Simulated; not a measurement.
**Worked example: self-consistent single point of SiC (F-43m, 2 atoms in the cell) in the unnamed code**

Method: HSE06, PAW files made with PBE (plane waves; the unnamed code).

This input was run:

Unnamed-code input:
```yaml
crystal:
  lattice:
    - [0.000000, 2.127360, 2.127360]
    - [2.127360, 0.000000, 2.127360]
    - [2.127360, 2.127360, 0.000000]
  atoms:
    - { symbol: Si, position: [0.250000, 0.250000, 0.250000] }
    - { symbol: C, position: [0.000000, 0.000000, 0.000000] }
basis:
  ecutwfc: 420.0
kpoints:
  mp_grid:
    grid: [11, 11, 11]
hamiltonian:
  xc: hse06
  pseudopotentials:
    paw: { folder: ./paw }
    kind: paw
scf:
  occupations:
    method: fixed
output:
  forces: true
  eigenvalues: true
  stress: true
```

Output, abridged:

```
WARN output.stress: scf.convergence.dr2_threshold = 1e-7 eV (the SCF's general default) is looser than the 2e-10 eV advised for a printed stress (1e-10 eV for …
WARN output.stress: scf.exx.energy_threshold = 1e-6 eV is looser than the 2e-8 eV advised for a stress under a hybrid functional (1e-8 eV for each atom of the …
WARN dft: RAYON_NUM_THREADS=1 ignored (pool sized by the plan → 1); use --threads N
Pseudopotentials: kind: paw
Pseudopotential: Si, paw, valence charge 4
Pseudopotential: C, paw, valence charge 4
davidson cushion auto → on  (no smearing: the cushion is to keep the highest requested band from converging to the state above it …
Crystal: 2 atoms, lattice volume = 19.255 Å³
Basis set: ecut = 420 eV, 339 PW (Γ), exchange–correlation on 48×48×48 points (8 copies of the dense FFT grid, shifted against one another)
Bands: 8, of which v1, the nominal top of the filled ones, is band 4 counted from 1 (3 counted from 0)
Symmetry: 24 space group operations
Space group: F-43m (ITA 216), of the structure as read, at distance tolerance 2.7e-5 Å
k-points: 56 of 1331 (time reversal used)
PAW frozen core: Si, regenerated for the run's functional, and the local potential with it
PAW frozen core: C, regenerated for the run's functional, and the local potential with it
Initial density: superposition of atomic densities (chi_scale 0.1, normalization cell, long waves kept (reshape's long-wave potential 0.00 eV rms))
Initial wavefunctions: pseudopotential atomic-orbital guess
Eigensolver: davidson
Functional: x = pbe(κ = 0.804, μ = 0.2195149727645171), c = pbe(β = 0.06672455060314922), warm-up for x = pbe(κ = 0.804, μ = 0.2195149727645171) + 0.25 (exact − pbe) at short range (hse, ω = 0.20786987370883472 Å⁻¹), c = pbe(β = [...]
   [... inner SCF lines left out ...]
SCF 1 stopped early in 5 iterations: F = -887.045786 eV  dr2 = 5.02e-6
Functional: x = pbe(κ = 0.804, μ = 0.2195149727645171) + 0.25 (exact − pbe) at short range (hse, ω = 0.20786987370883472 Å⁻¹), c = pbe(β = 0.06672455060314922); HSE06 as pw.x's `hse` composes it (authors' and Libxc's form: `xc: wpbeh`)
Exchange kernel: α = 0.2500, screened, ω = 0.2079 Å⁻¹, Wigner–Seitz truncation, v(0) = 1046.9317 eV·Å³, q-mesh 11×11×11, nearest image of the exchange supercell L = 33.09 Å, pair-density grid 12×12×12, without the augmentation charges, whose [...]
SCF 2 stopped early in 6 iterations: F = -887.725741 eV  dr2 = 6.77e-7
hybrid outer 1: dexx = +2.304e-3 eV, tail = 2.49e-6 eV
Exchange kernel: α = 0.2500, screened, ω = 0.2079 Å⁻¹, Wigner–Seitz truncation, v(0) = 1046.9317 eV·Å³, q-mesh 11×11×11, nearest image of the exchange supercell L = 33.09 Å, pair-density grid 12×12×12, without the augmentation charges, whose [...]
SCF 3 converged in 2 iterations: F = -887.725728 eV  dr2 = 5.50e-9
hybrid outer 2: dexx = +2.548e-8 eV, tail = 1.31e-8 eV, Δε = 8.83e-4 eV (about 6.93e-5 eV left of the loop's levels)
hybrid SCF converged: 2 outer / 8 inner (+5 warm-up), last move |dexx| = 2.55e-8 eV, tail = 1.31e-8 eV
Stability not checked (fock_operator)
Free energy (F): -887.725728 eV
Frozen-core exchange: fock
Harris-Foulkes:  -887.725728 eV  (|F-HF|=1.27e-9)
Internal energy: -887.725728 eV  (E = F + TS)
E sigma→0 (E₀):  -887.725728 eV
Fermi energy:    9.783050 eV
--- Per-component energies (eV) ---
  E_band       = 24.789173
  E_kinetic    = 137.473477
  E_local      = -90.154370  (includes V_loc(G=0)·N_el)
  E_nonlocal   = 44.979855
  E_hartree    = 31.225996
  E_xc         = -86.939858
  E_vxc        = -89.220798  (∫ρ·V_xc dr)
  E_exx        = -15.547641  (= α·E_x^exact, valence–valence)
  E_paw        = -616.990220  (= ΣΔE_a)
  E_vpaw       = -9.645898  (= ΣTr[D̂ρ^β])
  E_aug_tail   = 0.000053  (compensation charges beyond the density's cutoff)
  E_ewald      = -291.696684
  E_core_change = -0.076335  (= ΣΔE_core)
  E_smearing   = -0.000000  (= −TS)
  E_closure    = -0.000000  (closes the sum)
  Σ components = -887.725728   (vs F -887.725728, Δ=1.14e-13)
--- Forces (eV/Å), atoms counted from 1 ---
  atom   1  Si    -0.00000000     0.00000000    -0.00000000
  atom   2  C      0.00000000    -0.00000000     0.00000000
  max |Σ_I F_I| component: 1.11e-16 eV/Å
--- Stress (GPa, compression-positive) ---
       17.391826       0.000000       0.000000
        0.000000      17.391826       0.000000
       -0.000000       0.000000      17.391826
  P = ⅓ Tr σ = 17.3918 GPa (173.918 kbar)
  The stress holds the Pulay correction. Without it, at fixed plane waves, as pw.x and ABINIT print it: P = 17.2672 GPa
--- Band table (eV; the first three rows and the last of 56) ---
  k-point 0: bands = ["-7.8029", "9.7831", "9.7831", "9.7831", "18.1889", "18.9420", "18.9420", "18.9420"]
  k-point 1: bands = ["-7.6176", "8.8551", "9.6607", "9.6607", "18.3174", "19.1764", "19.1764", "19.2954"]
  k-point 2: bands = ["-7.0676", "6.7587", "9.3656", "9.3656", "17.9945", "19.5566", "19.5566", "20.5188"]
  k-point 55: bands = ["-1.8577", "1.9640", "3.6704", "5.0867", "16.0254", "20.4232", "21.8755", "22.3238"]
```

The run converged, with 13 iterations in all over 3 SCF loops.

The starting cell comes from a database of computed structures (which also holds hypothetical and non-ambient phases and stackings), without a prior relaxation at this level. Its lattice was rescaled by a random factor within 2.5 % of one. With a pressure of about 17 GPa the cell is away from its equilibrium volume at this level. The unnamed code's pressure includes its estimate of the finite-basis (Pulay) stress.

Cost on one core of a shared machine: roughly 40 s.
